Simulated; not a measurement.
# A self-consistent single point of NiSb (P3m1, 4 atoms in the cell) with the unnamed code

Method: PBE (plane waves, PAW; the unnamed code).

Input:

Unnamed-code input:
```yaml
# NiSb
crystal:
  lattice:
    - [1.95910500, -3.39326900, 0.00000000]
    - [1.95910500, 3.39326900, 0.00000000]
    - [0.00000000, 0.00000000, 5.11461000]
  atoms:
    - { symbol: Ni, position: [0.00000000, 0.00000000, 0.50977600] }
    - { symbol: Ni, position: [0.00000000, 0.00000000, 0.00000000] }
    - { symbol: Sb, position: [0.33333300, 0.66666700, 0.25000000] }
    - { symbol: Sb, position: [0.66666700, 0.33333300, 0.75000000] }
basis:
  ecutwfc: 30.9 Ry
kpoints:
  mp_grid: { grid: [8, 8, 6] }
hamiltonian:
  xc: pbe
  pseudopotentials: { kind: paw }
scf:
  occupations: { method: gaussian, width: 0.0073 Ry }
output:
  forces: true
  eigenvalues: true
  stress: true
```

Output, abridged:

```
WARN the atoms were moved onto the symmetric positions of the space group found under crystal.symmetry.tolerance 1.0e-5 (fractional …
WARN dft: RAYON_NUM_THREADS=1 ignored (pool sized by the plan → 1); use --threads N
Pseudopotentials: kind: paw
Pseudopotential: Ni, paw, valence charge 18
Pseudopotential: Sb, paw, valence charge 15
Crystal: 4 atoms, lattice volume = 68.002 Å³
Basis set: ecut = 420.4159175005146 eV, 1385 PW (Γ), exchange–correlation on 54×54×72 points (8 copies of the dense FFT grid, shifted against one another)
Bands: 40, of which v1, the nominal top of the filled ones, is band 33 counted from 1 (32 counted from 0)
Symmetry: 6 space group operations
Space group: P3m1 (ITA 156), of the structure as read, at distance tolerance 4.1e-5 Å
k-points: 50 of 384 (time reversal used)
Initial density: superposition of atomic densities (neutral atoms: chi_scale 0, normalization atom), corrected by the library's trained network
Initial wavefunctions: pseudopotential atomic-orbital guess
Eigensolver: davidson
Functional: x = pbe(κ = 0.804, μ = 0.2195149727645171), c = pbe(β = 0.06672455060314922)
SCF iter   1: F=—  HF=-24649.410465 eV  |F-HF|=—  |Δ(HF+E_count)|=         —  Δρ=6.10e-3  dr2=1.65e-2  ethr=1.77e-3  ⟨swp⟩=6.6  Hψ=7888  notcnv=0  defer=4
all-band conjugate gradients solve this SCF's bands
preconditioner: auto → Kerker (q_TF=auto, 2.715 Å⁻¹)
SCF iter   2: F=—  HF=-24649.409075 eV  |F-HF|=—  |Δ(HF+E_count)|=   1.39e-3  Δρ=2.04e-3  dr2=2.19e-3  ethr=2.49e-5  ⟨swp⟩=1.9  Hψ=3080  notcnv=0  defer=8
SCF iter   3: F=—  HF=-24649.408896 eV  |F-HF|=—  |Δ(HF+E_count)|=   1.79e-4  Δρ=8.12e-4  dr2=5.25e-4  ethr=3.33e-6  ⟨swp⟩=1.1  Hψ=1911  notcnv=0  defer=8
SCF iter   4: F=—  HF=-24649.408864 eV  |F-HF|=—  |Δ(HF+E_count)|=   3.19e-5  Δρ=1.54e-4  dr2=2.14e-5  ethr=7.96e-7  ⟨swp⟩=1.7  Hψ=2133  notcnv=0  defer=8
SCF iter   5: F=—  HF=-24649.408871 eV  |F-HF|=—  |Δ(HF+E_count)|=   6.57e-6  Δρ=4.61e-5  dr2=1.00e-6  ethr=3.24e-8  ⟨swp⟩=2.0  Hψ=2798  notcnv=0  defer=8
SCF iter   6: F=—  HF=-24649.408871 eV  |F-HF|=—  |Δ(HF+E_count)|=   8.28e-8  Δρ=1.22e-5  dr2=1.32e-7  ethr=1.52e-10  ⟨swp⟩=8.7  Hψ=10197  notcnv=0
SCF iter   7: F=-24649.408871 eV  HF=-24649.408871 eV  |F-HF|=1.28e-9  |Δ(HF+E_count)|=   9.41e-9  Δρ=2.83e-6  dr2=4.48e-9  ethr=1.52e-10  ⟨swp⟩=4.2  Hψ=6380  notcnv=0
SCF 1 converged in 7 iterations: F = -24649.408871 eV  dr2 = 4.48e-9
SCF converged after 7 iterations
Free energy (F): -24649.408871 eV
Harris-Foulkes:  -24649.408871 eV  (|F-HF|=1.28e-9)
Internal energy: -24649.399089 eV  (E = F + TS)
E sigma→0 (E₀):  -24649.403980 eV
Entropy (-TS):   -0.009782 eV (-2.445 meV/atom)
Fermi energy:    15.502021 eV
--- Per-component energies (eV) ---
  E_band       = -854.303226
  E_kinetic    = 988.975690
  E_local      = -11050.080940  (includes V_loc(G=0)·N_el)
  E_nonlocal   = 2007.638949
  E_hartree    = 4838.288946
  E_xc         = -448.834983
  E_vxc        = -414.676442  (∫ρ·V_xc dr)
  E_paw        = -12423.090124  (= ΣΔE_a)
  E_vpaw       = -2062.733512  (= ΣTr[D̂ρ^β])
  E_aug_tail   = 0.000977  (compensation charges beyond the density's cutoff)
  E_ewald      = -8562.297602
  E_smearing   = -0.009782  (= −TS)
  E_closure    = -0.000000  (closes the sum)
  Σ components = -24649.408871   (vs F -24649.408871, Δ=0.00e0)
--- Forces (eV/Å), atoms counted from 1 ---
  atom   1  Ni    -0.00000000     0.00000000    -0.48485890
  atom   2  Ni     0.00000000     0.00000000     0.28219014
  atom   3  Sb     0.00000000    -0.00000000     0.09777010
  atom   4  Sb     0.00000000     0.00000000     0.10489853
  max |Σ_I F_I| component: 1.29e-7 eV/Å
--- Stress (GPa, compression-positive) ---
        5.056701       0.000000      -0.000000
        0.000000       5.056701      -0.000000
       -0.000000      -0.000000       4.347436
  P = ⅓ Tr σ = 4.8203 GPa (48.203 kbar)
  The stress holds the Pulay correction. Without it, at fixed plane waves, as pw.x and ABINIT print it: P = 4.7539 GPa
--- Band table (eV; the first three rows and the last of 50) ---
  k-point 0: bands = ["-87.8589", "-87.8507", "-48.2964", "-48.2964", "-48.2878", "-48.2878", "-48.2858", "-48.1951", "-13.8455", "-13.8455", "-13.8254", "-13.8078", "-13.7899", "-13.7899", "-13.7882", "-13.7882", "-13.7837", "-13.7837", "2.3726", [...]
  k-point 1: bands = ["-87.8584", "-87.8512", "-48.2959", "-48.2959", "-48.2883", "-48.2883", "-48.2800", "-48.2009", "-13.8435", "-13.8435", "-13.8241", "-13.8088", "-13.7991", "-13.7991", "-13.7869", "-13.7869", "-13.7779", "-13.7779", "2.5320", [...]
  k-point 2: bands = ["-87.8571", "-87.8525", "-48.2945", "-48.2945", "-48.2898", "-48.2898", "-48.2647", "-48.2163", "-13.8372", "-13.8372", "-13.8209", "-13.8131", "-13.8131", "-13.8114", "-13.7820", "-13.7820", "-13.7752", "-13.7752", "3.0072", [...]
  k-point 49: bands = ["-87.8559", "-87.8536", "-48.2937", "-48.2935", "-48.2914", "-48.2912", "-48.2502", "-48.2308", "-13.8363", "-13.8356", "-13.8214", "-13.8177", "-13.7918", "-13.7905", "-13.7830", "-13.7814", "-13.7772", "-13.7758", "5.7589", [...]
```

The run converged in 7 iterations.

The starting cell has typed, rounded lattice constants, without a prior relaxation at this level. Its lattice was rescaled by up to half a per cent. One atom was moved a little off its site on purpose. Spin-orbit coupling is off. Spin polarisation is off. With a pressure of about 5 GPa the cell is away from its equilibrium volume at this level. The unnamed code's pressure includes its estimate of the finite-basis (Pulay) stress.
